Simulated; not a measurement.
A computed series for HgTe: response to strain

Base system: HgTe in the zinc blende structure (space group F-43m, No. 216).

```
CELL_PARAMETERS angstrom
      0.00000     3.25489     3.25489
      3.25489     0.00000     3.25489
      3.25489     3.25489     0.00000
ATOMIC_POSITIONS crystal
  Te 0.75000 0.75000 0.75000
  Hg 0.00000 0.00000 0.00000
```

Strains are applied to the cell and any free atomic positions relax.

Method: PBEsol/PAW, no SOC.

```tsv
isotropic strain (%)	pressure (GPa)
-5.31	10.5
0	0.0
0.37	-0.5
0.63	?
5.69	-4.5
```

Fit P = P₀ − Bδ + Cδ² with δ = (1 + ε)³ − 1 to the rows shown and predict the withheld row.

Least squares on the printed values gives P₀ = 0.0 GPa, B = 49.2 GPa, C = 134 GPa (largest residual 0.0 GPa); this predicts -0.9 GPa, and the run gives -0.8 GPa. The fit is slightly too steep here: the two large strains dominate it, and a quadratic doesn't follow the curve over so wide a range. B is thus a fit parameter that overestimates the bulk modulus at zero strain.

All these cells, the unstrained one included, come out with no gap, and were solved on a 9×9×9 k-mesh chosen for an insulator, which is coarse for them. Whether these cells are dynamically stable was not tested. All final runs are without spin polarisation.
